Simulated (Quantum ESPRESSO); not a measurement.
**Quantum ESPRESSO run on NaI (Fm-3m, 2 atoms in the cell): self-consistent single point**

Method of the run: PBE, GBRV 1.5 ultrasoft (PBE) pseudopotentials (plane waves; Quantum ESPRESSO).

The input file:

```fortran
&CONTROL
    calculation = 'scf'
    prefix = 'nai'
    outdir = './tmp/'
    pseudo_dir = './'
    tprnfor = .true.
    tstress = .true.
/
&SYSTEM
    ibrav = 0
    nat = 2
    ntyp = 2
    ecutwfc = 40
    ecutrho = 200
    occupations = 'fixed'
    nbnd = 12
/
&ELECTRONS
    conv_thr = 1.0d-8
    mixing_beta = 0.4
/
ATOMIC_SPECIES
Na    22.9898  na_pbe_v1.5.uspp.F.UPF
I    126.9045  i_pbe_v1.uspp.F.UPF
ATOMIC_POSITIONS {crystal}
Na    0.00000000    0.00000000    0.00000000
I     0.50000000    0.50000000    0.50000000
K_POINTS {automatic}
6 6 6  0 0 0
CELL_PARAMETERS {angstrom}
   0.00000000     3.16619100     3.16619100
   3.16619100     0.00000000     3.16619100
   3.16619100     3.16619100     0.00000000
```

The program printed (abridged):

```
     Message from routine setup:
     using ibrav=0 with symmetry is DISCOURAGED, use correct ibrav instead
     G-vector sticks info
     --------------------
     sticks:   dense  smooth     PW     G-vecs:    dense   smooth      PW
     Sum         979     793    241                20395    14649    2445

     bravais-lattice index     =            0
     lattice parameter (alat)  =       8.4616  a.u.
     unit-cell volume          =     428.3886 (a.u.)^3
     number of atoms/cell      =            2
     number of atomic types    =            2
     number of electrons       =        16.00
     number of Kohn-Sham states=           12
     kinetic-energy cutoff     =      40.0000  Ry
     charge density cutoff     =     200.0000  Ry
     scf convergence threshold =      1.0E-08
     mixing beta               =       0.4000
     number of iterations used =            8  plain     mixing
     Exchange-correlation= SLA  PW   PBE  PBE
                           (   1   4   3   4   0   0   0)

     crystal axes: (cart. coord. in units of alat)
               a(1) = (   0.000000   0.707107   0.707107 )
               a(2) = (   0.707107   0.000000   0.707107 )
               a(3) = (   0.707107   0.707107   0.000000 )

     reciprocal axes: (cart. coord. in units 2 pi/alat)
               b(1) = ( -0.707107  0.707107  0.707107 )
               b(2) = (  0.707107 -0.707107  0.707107 )
               b(3) = (  0.707107  0.707107 -0.707107 )

     ./na_pbe_v1.5.uspp.F.UPF
     Pseudo is Ultrasoft, Zval =  9.0
     Using radial grid of  819 points,  5 beta functions with:
     Q(r) pseudized with  8 coefficients,  rinner =    1.250   1.250   1.250
                                                       1.250   1.250

     ./i_pbe_v1.uspp.F.UPF
     Pseudo is Ultrasoft + core correction, Zval =  7.0
     Using radial grid of  893 points,  6 beta functions with:
     Q(r) pseudized with  8 coefficients,  rinner =    1.500   1.500   1.500
                                                       1.500   1.500

     atomic species   valence    mass     pseudopotential
     Na                9.00    22.98980     Na( 1.00)
     I                 7.00   126.90450     I ( 1.00)

     48 Sym. Ops., with inversion, found

   Cartesian axes

     site n.     atom                  positions (alat units)
         1        Na     tau(   1) = (   0.0000000   0.0000000   0.0000000  )
         2        I      tau(   2) = (   0.7071068   0.7071068   0.7071068  )

     number of k points=    16
                       cart. coord. in units 2pi/alat
        k(    1) = (   0.0000000   0.0000000   0.0000000), wk =   0.0092593
        k(    2) = (   0.1178511   0.1178511  -0.1178511), wk =   0.0740741
        k(    3) = (   0.2357023   0.2357023  -0.2357023), wk =   0.0740741
   [... 13 lines left out ...]

     Dense  grid:    20395 G-vectors     FFT dimensions: (  40,  40,  40)

     Smooth grid:    14649 G-vectors     FFT dimensions: (  36,  36,  36)

     Initial potential from superposition of free atoms

     starting charge      15.9936, renormalised to      16.0000

     Self-consistent Calculation

     iteration #  1     ecut=    40.00 Ry     beta= 0.40
     Davidson diagonalization with overlap
     ethr =  1.00E-02,  avg # of iterations =  5.6

     Threshold (ethr) on eigenvalues was too large:
     Diagonalizing with lowered threshold

     Davidson diagonalization with overlap
     ethr =  1.13E-04,  avg # of iterations =  3.8

     total energy              =    -161.18046750 Ry
     estimated scf accuracy    <       0.01735995 Ry

     iteration #  2     ecut=    40.00 Ry     beta= 0.40
     Davidson diagonalization with overlap
     ethr =  1.08E-04,  avg # of iterations =  2.0

     total energy              =    -161.18175264 Ry
     estimated scf accuracy    <       0.00253536 Ry

     iteration #  3     ecut=    40.00 Ry     beta= 0.40
     Davidson diagonalization with overlap
     ethr =  1.58E-05,  avg # of iterations =  2.8

     total energy              =    -161.18214090 Ry
     estimated scf accuracy    <       0.00029727 Ry

   [... 2 blocks of this kind left out ...]

     iteration #  6     ecut=    40.00 Ry     beta= 0.40
     Davidson diagonalization with overlap
     ethr =  3.18E-09,  avg # of iterations =  2.2

     total energy              =    -161.18218183 Ry
     estimated scf accuracy    <       0.00000005 Ry

     iteration #  7     ecut=    40.00 Ry     beta= 0.40
     Davidson diagonalization with overlap
     ethr =  3.18E-10,  avg # of iterations =  2.8

     End of self-consistent calculation

          k = 0.0000 0.0000 0.0000 (  1837 PWs)   bands (ev):

   -48.1857 -20.1047 -20.1047 -20.1047  -8.9221   2.2781   2.2781   2.2781
     6.1035  10.2275  10.2275  10.2276

          k = 0.1179 0.1179-0.1179 (  1844 PWs)   bands (ev):

   -48.1857 -20.1065 -20.1048 -20.1048  -8.8333   1.4624   2.1906   2.1906
     6.9476   9.7685  10.4502  10.4503

   [... 14 blocks of this kind left out ...]

     highest occupied, lowest unoccupied level (ev):     2.2781    6.1035

!    total energy              =    -161.18218189 Ry
     estimated scf accuracy    <          1.2E-09 Ry

     The total energy is the sum of the following terms:
     one-electron contribution =     -83.31446168 Ry
     hartree contribution      =      46.26990634 Ry
     xc contribution           =     -62.85484603 Ry
     ewald contribution        =     -61.28278052 Ry

     convergence has been achieved in   7 iterations

     Forces acting on atoms (cartesian axes, Ry/au):

     atom    1 type  1   force =     0.00000000   -0.00000000    0.00000000
     atom    2 type  2   force =     0.00000000   -0.00000000    0.00000000

     Total force =     0.000000     Total SCF correction =     0.000000

          total   stress  (Ry/bohr**3)                   (kbar)     P=       18.03
   0.00012253   0.00000000   0.00000000           18.03        0.00        0.00
   0.00000000   0.00012253   0.00000000            0.00       18.03        0.00
   0.00000000   0.00000000   0.00012253            0.00        0.00       18.03

   JOB DONE.
```

The run converged in 7 iterations.

The starting cell comes from a database of computed structures (which also holds hypothetical and non-ambient phases and stackings), without a prior relaxation at this level. Its lattice was rescaled by a random factor within 2.5 % of one. Spin-orbit coupling is off.
